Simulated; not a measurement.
Start of a relaxation of (BP)6/(GaN)6 zinc blende (001) superlattice on SiC (GaN held in this type, which need not be the stable form):

```yaml
crystal:
  lattice:
    - [3.09705, 0.00000, 0.00000]
    - [0.00000, 3.09705, 0.00000]
    - [0.00000, 0.00000, 28.01263]
  atoms:
    - { symbol: B, position: [0.00000, 0.00000, 0.00000] }
    - { symbol: P, position: [0.50000, 0.00000, 0.04167] }
    - { symbol: B, position: [0.50000, 0.50000, 0.08333] }
    - { symbol: P, position: [0.00000, 0.50000, 0.12500] }
    - { symbol: B, position: [0.00000, 0.00000, 0.16667] }
    - { symbol: P, position: [0.50000, 0.00000, 0.20833] }
    - { symbol: B, position: [0.50000, 0.50000, 0.25000] }
    - { symbol: P, position: [0.00000, 0.50000, 0.29167] }
    - { symbol: B, position: [0.00000, 0.00000, 0.33333] }
    - { symbol: P, position: [0.50000, 0.00000, 0.37500] }
    - { symbol: B, position: [0.50000, 0.50000, 0.41667] }
    - { symbol: P, position: [0.00000, 0.50000, 0.45833] }
    - { symbol: Ga, position: [0.00000, 0.00000, 0.50000] }
    - { symbol: N, position: [0.50000, 0.00000, 0.54167] }
    - { symbol: Ga, position: [0.50000, 0.50000, 0.58333] }
    - { symbol: N, position: [0.00000, 0.50000, 0.62500] }
    - { symbol: Ga, position: [0.00000, 0.00000, 0.66667] }
    - { symbol: N, position: [0.50000, 0.00000, 0.70833] }
    - { symbol: Ga, position: [0.50000, 0.50000, 0.75000] }
    - { symbol: N, position: [0.00000, 0.50000, 0.79167] }
    - { symbol: Ga, position: [0.00000, 0.00000, 0.83333] }
    - { symbol: N, position: [0.50000, 0.00000, 0.87500] }
    - { symbol: Ga, position: [0.50000, 0.50000, 0.91667] }
    - { symbol: N, position: [0.00000, 0.50000, 0.95833] }
```

The numbers are results of PBE (plane waves to 420 eV, PAW), not measurements. Scalar-relativistic, without spin–orbit coupling. Its k-point mesh 8×8×1, Fermi–Dirac width 0.01 eV.

Held fixed: cell quantities a, b, angles; free forces relaxed under 0.02 eV/Å.

Task: What does it relax into, and how much energy is released?

Result: The energy falls by 2.764 eV, and the end has space group Pmm2, which the start had and the run cannot lower.

```yaml
crystal:
  lattice:
    - [3.09705, 0.00000, 0.00000]
    - [0.00000, 3.09705, 0.00000]
    - [0.00000, 0.00000, 28.22971]
  atoms:
    - { symbol: B, position: [0.00000, 0.00000, 0.99650] }
    - { symbol: P, position: [0.50000, 0.00000, 0.03777] }
    - { symbol: B, position: [0.50000, 0.50000, 0.07849] }
    - { symbol: P, position: [0.00000, 0.50000, 0.11940] }
    - { symbol: B, position: [0.00000, 0.00000, 0.16034] }
    - { symbol: P, position: [0.50000, 0.00000, 0.20122] }
    - { symbol: B, position: [0.50000, 0.50000, 0.24218] }
    - { symbol: P, position: [0.00000, 0.50000, 0.28306] }
    - { symbol: B, position: [0.00000, 0.00000, 0.32417] }
    - { symbol: P, position: [0.50000, 0.00000, 0.36495] }
    - { symbol: B, position: [0.50000, 0.50000, 0.40650] }
    - { symbol: P, position: [0.00000, 0.50000, 0.44604] }
    - { symbol: Ga, position: [0.00000, 0.00000, 0.50672] }
    - { symbol: N, position: [0.50000, 0.00000, 0.54790] }
    - { symbol: Ga, position: [0.50000, 0.50000, 0.59049] }
    - { symbol: N, position: [0.00000, 0.50000, 0.63179] }
    - { symbol: Ga, position: [0.00000, 0.00000, 0.67411] }
    - { symbol: N, position: [0.50000, 0.00000, 0.71561] }
    - { symbol: Ga, position: [0.50000, 0.50000, 0.75765] }
    - { symbol: N, position: [0.00000, 0.50000, 0.79931] }
    - { symbol: Ga, position: [0.00000, 0.00000, 0.84122] }
    - { symbol: N, position: [0.50000, 0.00000, 0.88295] }
    - { symbol: Ga, position: [0.50000, 0.50000, 0.92470] }
    - { symbol: N, position: [0.00000, 0.50000, 0.96692] }
```
